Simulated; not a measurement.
This concerns the energy of the reaction as written. Reaction: Ga (Cmce) + 1/2 N2 (gas) → cell A. A negative value means that the right-hand side lies lower.

Cell A: a sheet of composition GaN built on GaN (zinc blende, F-43m) (111), with 1 atoms on that crystal's sites, 2 atoms, hexagonal cell of 3.22 Å (9.0 Å²), symmetry P-6m2, 0.0 Å thick under 16 Å of vacuum, in-plane vectors held at the crystal's; planes from bottom to top: GaN, all atoms in one plane; spin state with PBE: run without spin, k-point mesh 11×11×1.
```
GaN
1.0
    3.21628     0.00000     0.00000
    1.60814     2.78538     0.00000
    0.00000     0.00000    16.34851
Ga N
1 1
Cartesian
  0.00000   0.00000   8.17292
  1.60814   0.92846   8.17560
```

Reference: Ga (Cmce), 4 atoms in the cell, k-point mesh 16×16×14 on the run's own vectors. Conventional cell: a = 4.591 Å, b = 7.735 Å, c = 4.577 Å, α = β = γ = 90.00°.

Reference: an isolated N2 molecule (singlet) in a box of 11 × 11 × 13 Å.

Plane-wave PAW calculations with the program, its default PAW set, cutoff 420 eV, 500 eV for r2SCAN. The structures are at rest with PBE, within the held lattices; other levels are single points on them. HSE06 runs on coarser k-point meshes, mended by the PBE difference between the two meshes. Some cells are metallic or hold partly filled levels, where a hybrid on a coarse mesh is less sure. Neutral cells; Fermi-Dirac smearing of at most 0.10 eV in the solids, energies taken to zero width. The lattices are those relaxed with PBE or held as stated, so at other levels the solids can be strained, which adds to the spread. A dispersion term (D3(BJ), or D4 for r2SCAN) was computed beside these levels and is taken off wherever the name lacks it. Nuclei at rest; no vibrational terms. The sheet in cell A was free to buckle as it relaxed, and came out all but flat.

**Question.** Estimate the value that r2SCAN returns for this input.

**Answer.** -0.40 eV, for Ga (Cmce) + 1/2 N2 (gas) → cell A.

**Question.** List the value at the remaining levels and say how far they part.

**Answer.** 
```
Method  value (eV)  less r2SCAN
------  ----------  -----------
PBE          -0.17         0.23
HSE06        -0.31         0.09
```

The levels span 0.23 eV, from r2SCAN (-0.40) to PBE (-0.17).
